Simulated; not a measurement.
The parent structure is ZnS in the wurtzite structure (space group P6_3mc, No. 186; a = 3.8061 Å, c = 6.2447 Å).

The other end (x = 1) is CdS in the wurtzite structure (space group P6_3mc, No. 186): 25.40 Å³/atom, gap 1.63 eV.

Computed with r2SCAN, PAW, 500 eV (without spin-orbit coupling).

Cd replaces a fraction x of Zn; each row is one arrangement (x, atoms in the cell, starting space group or random), fully relaxed.

One change was made to it. Results:

| quantity | base | after |
|---|---|---|
| band gap | 2.78 eV | 2.04 eV |
| mean first-shell distances | – | Zn–S 2.363 Å (shortest in the end compound 2.333 Å), Cd–S 2.499 Å (shortest in the end compound 2.544 Å) |
| gap character (in this cell's own zone, which can be folded) | direct at Γ | direct at Γ |

Problem. What was done to the base?
A. x(Cd) = 0.833, 12 atoms, Cm
B. x(Cd) = 0.333, 12 atoms, P6_3mc
C. x(Cd) = 0.333, 12 atoms, Cc

Solution. B, x(Cd) = 0.333, 12 atoms, P6_3mc. For comparison, the band gap in the other runs: x(Cd) = 0.833, 12 atoms, Cm gives 1.71 eV; x(Cd) = 0.333, 12 atoms, Cc gives 2.27 eV.

These are small ordered cells, not random alloys; other orderings at the same x differ. Stability against distortions was not tested. Labels are those of the standard path for the cell's own space group.
